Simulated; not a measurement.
# Refining one setting for SrAlGeH (P1, 4 atoms in the cell)

```xyz
4
Lattice="4.2658 0.0000 0.0000 -2.1329 3.6943 0.0000 0.0000 0.0000 4.9673" Properties=species:S:1:pos:R:3 pbc="T T T"
Sr     0.0151     2.4724     0.0428
Al    -0.0320    -0.0121     2.2617
Ge     2.1621     1.2326     2.7750
H     -0.0123     0.0014     0.5295
```

Level of theory: HSE06, default PAW files made with PBE (plane waves).

The starting cell comes from a database of computed structures (which also holds hypothetical and non-ambient phases and stackings), without a prior relaxation at this level. Its atoms were displaced at random from the sites of space group no. 156. The program's pressure includes its estimate of the finite-basis (Pulay) stress.

Held fixed: basis.ecutwfc = 420 eV; hamiltonian.xc = hse06; hamiltonian.pseudopotentials = {kind: paw} (the program's default PAW files); scf.occupations.method = fixed.

ΔF is the free energy per atom less that of the last row (6 6 5).

The series runs over kpoints.mp_grid.grid = 2 2 2; 3 3 2; 4 4 3; 5 5 4; 6 6 5.

Question: From which setting on does the largest force stay within 0.005 eV/Å of the last one?

Answer: From kpoints.mp_grid.grid = 5 5 4 on; the one before it is off by 0.014 eV/Å. Only the last setting checks this, so the series should go further.

Question: From which setting on does the energy stay within 10 meV/atom of the last one?

Answer: From kpoints.mp_grid.grid = 5 5 4 on; the one before it is off by 15 meV/atom. Only the last setting checks this, so the series should go further.

| kpoints.mp_grid.grid | ΔF (meV/atom) | pressure (GPa) | largest force (eV/Å) | gap on the mesh (eV) | k-points | iterations |
|---|---|---|---|---|---|---|
| 2 2 2 | 287.4 | -0.11 | 0.743 | 1.302 | 8 | 17 |
| 3 3 2 | 67.0 | -0.57 | 0.595 | 1.579 | 10 | 15 |
| 4 4 3 | 15.4 | -0.56 | 0.564 | 1.311 | 26 | 16 |
| 5 5 4 | 3.8 | -0.55 | 0.554 | 1.224 | 51 | 16 |
| 6 6 5 | 0.00 | -0.53 | 0.551 | 1.210 | 92 | 16 |

Gaps are taken between levels on the mesh.

Keys are those of the program.
